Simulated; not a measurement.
## Energy of hypothetical 3R-MoS2-type SnS2 (trigonal-prismatic Sn, space group No. 160) less that of 1T (CdI2-type) SnS2, by level of theory

No measured value is used here.

```
level (code)         value (meV/atom)
-------------------  ----------------
PBE                      ___
PBEsol                   270
PBE-D3(BJ)               268
```

### Question
Complete the blanks.

### Answer

- PBE, value (meV/atom): 283

Each level is taken at its own relaxed cell. The program's density-functional and Hartree–Fock values are scalar-relativistic unless marked +SOC, with PAW data made under PBE.
